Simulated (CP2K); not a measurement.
Input and output of a self-consistent single point for RuO2 (P4_2/mnm, 6 atoms in the cell) (CP2K).

Method of the run: LDA (Pade form), GPW, DZVP-MOLOPT-SR-GTH basis, GTH-PADE potentials (GTH_POTENTIALS) run with CP2K.

```xyz
6
Lattice="4.4327 0.0000 0.0000 0.0000 4.4327 0.0000 0.0000 0.0000 3.0768" Properties=species:S:1:pos:R:3 pbc="T T T"
Ru     2.2164     2.2164     1.5384
Ru     0.0000     0.0000     0.0000
O      3.5703     0.8624     1.5384
O      0.8624     3.5703     1.5384
O      1.3539     1.3539     0.0000
O      3.0788     3.0788     0.0000
```

Reference input (self-consistent single point, DFT PBE, GPW, DZVP-MOLOPT-SR-GTH basis, GTH-PBE potentials (GTH_POTENTIALS)): CUTOFF = 500 Ry; REL_CUTOFF = 50 Ry; SMEAR/METHOD = GAUSSIAN; SIGMA = 0.1 eV; KPOINTS/SCHEME = MONKHORST-PACK 6 6 9; GAMMA_CENTERED = T; XC_FUNCTIONAL = PBE; Ru/BASIS_SET = DZVP-MOLOPT-SR-GTH-q16; Ru/POTENTIAL = GTH-PBE-q16; O/BASIS_SET = DZVP-MOLOPT-SR-GTH-q6; O/POTENTIAL = GTH-PBE-q6; METHOD = GPW. This run's input differs from it in these lines:

```diff
@@ -43,3 +43,3 @@
     &XC
-      &XC_FUNCTIONAL PBE
+      &XC_FUNCTIONAL PADE
       &END XC_FUNCTIONAL
@@ -79,3 +79,3 @@
       BASIS_SET DZVP-MOLOPT-SR-GTH-q16
-      POTENTIAL GTH-PBE-q16
+      POTENTIAL GTH-PADE-q16
     &END KIND
@@ -83,3 +83,3 @@
       BASIS_SET DZVP-MOLOPT-SR-GTH-q6
-      POTENTIAL GTH-PBE-q6
+      POTENTIAL GTH-PADE-q6
     &END KIND
```

The program printed (abridged):

```
 SCF WAVEFUNCTION OPTIMIZATION

  Step     Update method      Time    Convergence         Total energy    Change
     1 NoMix/Diag. 0.20E+00      -     0.69923611      -254.1687828742 -2.54E+02
     2 Broy./Diag. 0.20E+00      -     0.22452653      -252.5926439693  1.58E+00
     3 Broy./Diag. 0.20E+00      -     0.11749916      -253.5338096215 -9.41E-01
     4 Broy./Diag. 0.20E+00      -     0.05020238      -253.5248662921  8.94E-03
     5 Broy./Diag. 0.20E+00      -     0.03722488      -253.4640353197  6.08E-02
     6 Broy./Diag. 0.20E+00      -     0.00577391      -253.4265003282  3.75E-02
   [... 5 lines left out ...]
    12 Broy./Diag. 0.20E+00      -     0.00002569      -253.5223603323 -2.53E-04
    13 Broy./Diag. 0.20E+00      -     0.00000218      -253.5227440834 -3.84E-04
    14 Broy./Diag. 0.20E+00      -     0.00000234      -253.5227592651 -1.52E-05
    15 Broy./Diag. 0.20E+00      -     0.00000013      -253.5227569983  2.27E-06
  *** SCF run converged in    15 steps ***

  Overlap energy of the core charge distribution:               0.00000000004815
  Self energy of the core charge distribution:               -499.93738304346147
  Core Hamiltonian energy:                                    126.53383892949287
  Hartree energy:                                             153.66344301559900
  Exchange-correlation energy:                                -33.78189035893123
  Smearing free energy correction:                             -0.00076554121516
  Fermi energy:                                                 0.38982396175132

  Total energy:                                              -253.52275699830648
  Total energy (extrapolated to sigma->0):                   -253.52237422769889

                     Mulliken Population Analysis

   [... lines left out ...]

 STRESS| Analytical stress tensor [bar]
 STRESS|                        x                   y                   z
 STRESS|      x        6.20267357636E+03  -4.01780627270E+00   1.26535977226E-04
 STRESS|      y       -4.01780627270E+00   6.20257388968E+03   1.26541931360E-04
 STRESS|      z        1.26535977226E-04   1.26541931360E-04   2.37572732294E+02
 STRESS| 1/3 Trace                                             4.21427339944E+03
```

The run converged in 15 iterations. Against the reference run the pressure goes from 18.08 to 0.42 GPa and the largest force goes from 0.074 to 0.105 eV/Å.

The starting cell comes from a database of computed structures (which also holds hypothetical and non-ambient phases and stackings), without a prior relaxation at this level. Its lattice was rescaled by a random factor within 2.5 % of one. Spin polarisation is off. Values carry the incompleteness of an atom-centred basis.

Cost on one core of a shared machine: roughly 2 min.
